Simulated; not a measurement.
A structure of SrTiO3/NaNbO3 cubic perovskite (001) superlattice Na3Nb4Sr5Ti4O24 on SrTiO3, with like interfaces (NaNbO3 held in this type, which need not be the stable form; untilted and non-polar, as the cell's symmetry holds it, where a distortion can lie lower) off equilibrium:

```
CELL_PARAMETERS angstrom
      3.93647     0.00000     0.00000
      0.00000     3.93647     0.00000
      0.00000     0.00000    31.90792
ATOMIC_POSITIONS crystal
  Sr 0.00000 0.00000 0.00000
  O  0.50000 0.50000 0.00000
  Ti 0.50000 0.50000 0.06168
  O  0.50000 0.00000 0.06168
  O  0.00000 0.50000 0.06168
  Sr 0.00000 0.00000 0.12337
  O  0.50000 0.50000 0.12337
  Ti 0.50000 0.50000 0.18505
  O  0.50000 0.00000 0.18505
  O  0.00000 0.50000 0.18505
  Sr 0.00000 0.00000 0.24674
  O  0.50000 0.50000 0.24674
  Ti 0.50000 0.50000 0.30842
  O  0.50000 0.00000 0.30842
  O  0.00000 0.50000 0.30842
  Sr 0.00000 0.00000 0.37011
  O  0.50000 0.50000 0.37011
  Ti 0.50000 0.50000 0.43179
  O  0.50000 0.00000 0.43179
  O  0.00000 0.50000 0.43179
  Sr 0.00000 0.00000 0.49348
  O  0.50000 0.50000 0.49348
  Nb 0.50000 0.50000 0.55610
  O  0.50000 0.00000 0.55610
  O  0.00000 0.50000 0.55610
  Na 0.00000 0.00000 0.61964
  O  0.50000 0.50000 0.61964
  Nb 0.50000 0.50000 0.68319
  O  0.50000 0.00000 0.68319
  O  0.00000 0.50000 0.68319
  Na 0.00000 0.00000 0.74674
  O  0.50000 0.50000 0.74674
  Nb 0.50000 0.50000 0.81029
  O  0.50000 0.00000 0.81029
  O  0.00000 0.50000 0.81029
  Na 0.00000 0.00000 0.87384
  O  0.50000 0.50000 0.87384
  Nb 0.50000 0.50000 0.93738
  O  0.50000 0.00000 0.93738
  O  0.00000 0.50000 0.93738
```

All values below come from PBE (plane waves to 420 eV, PAW). Spin–orbit coupling is left out; the runs are not spin-polarised. Its k-point mesh 9×9×1, Fermi–Dirac width 0.05 eV.

Problem. What forces act on the atoms (eV/Å, in the order given), and what is the pressure?

Solution. 
```csv
atom,Fx,Fy,Fz
Sr1,0.000,0.000,0.519
O2,0.000,0.000,-0.339
Ti3,0.000,0.000,1.112
O4,0.000,0.000,-0.334
O5,0.000,0.000,-0.334
Sr6,0.000,0.000,0.173
O7,0.000,0.000,-0.309
Ti8,0.000,0.000,0.169
O9,0.000,0.000,-0.055
O10,0.000,0.000,-0.055
Sr11,0.000,0.000,0.000
O12,0.000,0.000,0.000
Ti13,0.000,0.000,-0.169
O14,0.000,0.000,0.055
O15,0.000,0.000,0.055
Sr16,0.000,0.000,-0.173
O17,0.000,0.000,0.309
Ti18,0.000,0.000,-1.112
O19,0.000,0.000,0.334
O20,0.000,0.000,0.334
Sr21,0.000,0.000,-0.519
O22,0.000,0.000,0.339
Nb23,0.000,0.000,2.445
O24,0.000,0.000,-0.586
O25,0.000,0.000,-0.586
Na26,0.000,0.000,0.277
O27,0.000,0.000,-0.732
Nb28,0.000,0.000,0.559
O29,0.000,0.000,-0.112
O30,0.000,0.000,-0.112
Na31,0.000,0.000,0.000
O32,0.000,0.000,0.000
Nb33,0.000,0.000,-0.559
O34,0.000,0.000,0.112
O35,0.000,0.000,0.112
Na36,0.000,0.000,-0.277
O37,0.000,0.000,0.732
Nb38,0.000,0.000,-2.445
O39,0.000,0.000,0.586
O40,0.000,0.000,0.586
```

Pressure: 2.12 GPa.
